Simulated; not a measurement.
ZnSnP2, point defects

Start from a 16-atom supercell of ZnSnP2 in the chalcopyrite structure (space group I-42d, No. 122; a = 5.702 Å, c = 11.436 Å) at its relaxed geometry.

One neutral defect a cell, atoms relaxed at fixed cell.

Calculations: PBE (plane waves to 420 eV, PAW, spin-orbit coupling left out).

| variant | pressure | largest displacement of a host atom from its site in the perfect cell |
|---|---|---|
| perfect supercell | 0.0 GPa | – |
| Sn on a P site (antisite) | 2.8 GPa | 0.38 Å |
| H interstitial (started 2.33 Å from the nearest host atom) | 1.2 GPa | 0.27 Å |
| Ge on a Sn site | -1.9 GPa | 0.14 Å |
| P on a Sn site (antisite) | -2.1 GPa | 0.20 Å |
| Zn on a Sn site (antisite) | -2.2 GPa | 0.13 Å |

Other magnetic orders, which the real material may have, were not ruled out. In so small a cell the defect repeats every few ångströms: this is an ordered compound, not a dilute defect. A case with no gap was solved on a k-mesh chosen for an insulator, which is coarse for it. Seeded moments were not kept for Sn on a P site (antisite), H interstitial (started 2.33 Å from the nearest host atom), Ge on a Sn site and P on a Sn site (antisite) and more.

The program is an electronic-structure code.
